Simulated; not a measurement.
Base system: TaN (space group P-6m2, No. 187; a = 2.950 Å, c = 2.898 Å).

(Cell as relaxed with PBE.)

Levels (PAW, earlier PAW set): PBE (420 eV, no spin-orbit coupling); r2SCAN (500 eV, scalar-relativistic without spin-orbit coupling).

Each level relaxes its own structure.

| base | PBE | r2SCAN |
|---|---|---|
| volume per atom | 10.92 Å³ | 10.77 Å³ |
| lattice parameter a | 295.0 pm | 293.6 pm |
| band gap | zero | zero |

Now apply this change: a hydrostatic pressure of 45 GPa.

```json
[
 {"quantity": "shortest interatomic distance", "PBE": "216.0 pm", "r2SCAN": "215.3 pm"},
 {"quantity": "c/a ratio", "PBE": "0.989", "r2SCAN": "0.989"}
]
```

PBE's shortest interatomic distance lies 0.61 pm above r2SCAN's (0.3 %); the two agree on the c/a ratio. Neither level is exact; r2SCAN is the comparison here, not a measurement.

All final runs use a Gamma-centred 13 × 13 × 11 k-mesh. Spin-orbit coupling, missing from the scalar runs, can matter with Ta. Load acts through the strain it causes; cell and atoms are relaxed under it. No phonon test of stability was made. No other phases were tried under pressure. All final runs are without spin polarisation. This is not the structure that TaN has at room temperature and ambient pressure. The zero or small gap of TaN can change with the level of theory.
